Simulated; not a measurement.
Most stable of the computed structures of the (0001) surface of wurtzite ZnO (Zn plane on top) against the chemical potentials. Δμ(H) counts from half an H2 molecule at 0 K; Δμ(Zn) runs from -2.85 eV (O-rich) to 0 (Zn-rich), a span set by the bulk's formation energy. Candidates: H on every top atom; 2x2 with 1 H on 4 top atoms; ideal Zn-terminated 1x1; 2x2 with 2 OH on 4 top atoms; 2x2 O adatom at H3; 2x2 Zn adatom at H3; Zn trimer, 2x2; 2x2 Zn vacancy; 2x2 with 3 H on 4 top atoms; 2x2 Zn adatom at T1; 2x2 with 2 H on 4 top atoms; OH on every top atom; 2x2 cell from a buckled start; 2x2 Zn adatom at T4. Reservoirs: Zn: hcp Zn, O: ½ O2(g). Water is not set as a limit: where H and O are both rich (lower left of the table, including all points with OH on every top atom), H2 and O2 would form water first, so those entries are not equilibrium phases. These are constructed structures in small cells; real faces may alloy, dewet or reconstruct in larger ones, and not all known structures of the face are among them. Slabs of about 14 Å, Fermi-Dirac smearing of 0.025 eV. Bottom of the slabs: H caps. Relaxed from the named starts with such symmetry as they have, on meshes of like density; energies extrapolated to zero smearing; spin only for the cells with 1 H and 3 H on 4 top atoms; no spin-orbit coupling, no U.

The numbers are results of PBE (plane waves to 420 eV, PAW), not measurements.

```
Δμ(H) (eV)             Δμ(Zn) = -2.85 eV             Δμ(Zn) = -2.13 eV             Δμ(Zn) = -1.42 eV             Δμ(Zn) = -0.71 eV               Δμ(Zn) = 0.00 eV
----------  ----------------------------  ----------------------------  ----------------------------  ----------------------------  -----------------------------
-2.0                      2x2 Zn vacancy                    (withheld)                    (withheld)                2x2 Zn vacancy  2x2 cell from a buckled start
-1.5        2x2 with 2 OH on 4 top atoms  2x2 with 2 OH on 4 top atoms                    (withheld)                2x2 Zn vacancy  2x2 cell from a buckled start
-1.0        2x2 with 2 OH on 4 top atoms  2x2 with 2 OH on 4 top atoms  2x2 with 2 OH on 4 top atoms                2x2 Zn vacancy  2x2 cell from a buckled start
-0.5                OH on every top atom  2x2 with 2 OH on 4 top atoms  2x2 with 2 OH on 4 top atoms  2x2 with 2 OH on 4 top atoms    2x2 with 1 H on 4 top atoms
0.0                 OH on every top atom  2x2 with 2 OH on 4 top atoms  2x2 with 2 OH on 4 top atoms  2x2 with 2 OH on 4 top atoms   2x2 with 2 OH on 4 top atoms
```

**Question.** What belongs in the gaps?

**Answer.** 
- -2.0, Δμ(Zn) = -2.13 eV: 2x2 Zn vacancy
- -2.0, Δμ(Zn) = -1.42 eV: 2x2 Zn vacancy
- -1.5, Δμ(Zn) = -1.42 eV: 2x2 Zn vacancy
